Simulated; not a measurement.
A free linear chain of In atoms, stretched and compressed along its axis from its relaxed period of 5.795 Å, which holds two evenly spaced atoms, atoms relaxed at each length.

Computed with PBE (plane waves to 420 eV, PAW). Mesh 1×1×50. No spin polarisation, so a magnetic state wasn't tested. Periodic along z alone, with about 11 Å of vacuum beside it. A hypothetical model. Symmetry and one short period hold its shape; lower forms weren't sought. Pairing along the axis, which can open a gap, is among the distortions not tried. Values not marked SOC lack spin–orbit coupling. Buckling under compression is shut out by symmetry and the short period. Energies are free energies at a Fermi–Dirac width of 0.02 eV, from the unstrained cell. Tension is positive. The force's uneven steps from row to row are likely noise of the k-mesh at this narrow width, so neighbouring rows don't give a reliable stiffness or its change with strain.

| strain (%) | energy (meV a period) | axial force (nN) |
|---|---|---|
| -3.0 | +19 | -0.33 |
| -1.5 | +6 | -0.20 |
| 0.0 | 0 | 0.00 |
| +1.5 | +3 | +0.07 |
| +3.0 | +11 | +0.24 |
